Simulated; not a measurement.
FeF3 (within 0.1 Å of Pm-3m, No. 221, 12 atoms in the cell; start mp-1181398), treated with HSE06 (PAW).

Run with plane-wave cutoff 500 eV, 6×6×4 k mesh (along the axes of the cell as run), gaussian smearing 0.02 eV, ferromagnetic order (high-spin Fe), scalar-relativistic PAW data made under PBE.

Cell (relaxed with r²SCAN):

FeF$_{3}$ has the cubic space group Pm-3m (No. 221), the ReO3 type structure, Pearson symbol cP4. Cell: a = 3.8642 Å, b = 3.8642 Å, c = 3.8642 Å, α = 90.00°, β = 90.00°, γ = 90.00°. Fe on 1a is surrounded by 6 F at 1.932 Å (octahedral). F on 3d is surrounded by 2 Fe at 1.932 Å (linear). (Neighbours: up to the widest gap in distance over summed covalent radii, below 1.35, at either atom; cation-cation and far metal-metal contacts left out.)
(The calculation used a cell of 12 atoms; values per cell refer to that cell.)

Problem. Predict the band gap.

Solution. 
* **band gap**: 3.63 eV (on the SCF k mesh)

Note: the ferromagnetic order was assumed, whereas real FeF3 orders antiferromagnetically, which changes the gap; a magnet's gap depends somewhat on the PAW data.

Static lattice: no zero-point or thermal effects.

Cost on a shared machine: around 40 core-minutes (rough).

A start named mp-… is a Materials Project structure, which need not be a measured phase. At room temperature FeF3 is rhombohedral, with tilted octahedra, not cubic as here.

The program is a first-principles code.
